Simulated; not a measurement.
Base system: ZrB$_{2}$ (space group P6/mmm, No. 191; a = 3.171 Å, c = 3.542 Å; relaxed with 0.1 eV smearing). Axes: x lies along a and z along c of the hexagonal cell.

All numbers come from PBE, without spin-orbit coupling.

For the base:

The shortest interatomic distance is 1.831 Å and the band gap comes out as zero.

It is then changed as follows: uniaxial strain ε_xx = +2.50 %, all other strain components held at zero, atoms relaxed at fixed cell.

Task: Predict the new shortest interatomic distance.

Result: The shortest interatomic distance drops by 0.0055 Å to 1.826 Å.

Task: What happens to the energy relative to the base?

Result: The energy goes up by 11 meV/atom.

Task: Estimate the effect on the band gap.

Result: The band gap remains zero.

Task: How does this affect the stress?

Result: The stress (xx, yy, zz, yz, xz, xy; compression positive) amounts to (-13.0, -1.3, -2.8, 0.0, 0.0, 0.0) GPa.

No phonon test of stability was made. All final runs are without spin polarisation.
